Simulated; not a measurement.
A computed series for Ti: response to strain

Consider Ti in the hcp (Mg type) structure (space group P6_3/mmc, No. 194; relaxed with 0.1 eV smearing).

```
Ti
1.0
    2.93639     0.00000     0.00000
   -1.46820     2.54299     0.00000
    0.00000     0.00000     4.64022
Ti
2
Cartesian
  1.46820   0.84766   3.48016
  0.00000   1.69533   1.16005
```

Cartesian axes are those of the cell as printed.

Strains are applied to the cell and any free atomic positions relax.

The values are results of plane-wave PAW DFT at the r2SCAN level (unnamed code 500 eV), no SOC, not measurements.

Notes on the quantities. pressure: mean of the normal stresses, compression positive.

| case | pressure | shortest interatomic distance | largest internal atomic displacement |
|---|---|---|---|
| base | 0.0 GPa | 2.874 Å | – |
| uniaxial strain ε_xx = −3.00 % | 3.7 GPa | 2.835 Å | 0.033 Å |
| uniaxial strain ε_xx = −2.50 % | ? | ? | ? |
| uniaxial strain ε_xx = −2.00 % | 2.4 GPa | 2.848 Å | 0.022 Å |
| uniaxial strain ε_xx = −1.50 % | 1.8 GPa | 2.855 Å | 0.016 Å |
| uniaxial strain ε_xx = −1.00 % | 1.2 GPa | 2.861 Å | 0.010 Å |
| uniaxial strain ε_xx = −0.50 % | 0.6 GPa | 2.866 Å | – |

Task: Complete the table.

Result: 
- uniaxial strain ε_xx = −2.50 %, pressure: 3.1 GPa
- uniaxial strain ε_xx = −2.50 %, shortest interatomic distance: 2.842 Å
- uniaxial strain ε_xx = −2.50 %, largest internal atomic displacement: 0.027 Å

No phonon test of stability was made. All final runs are without spin polarisation.
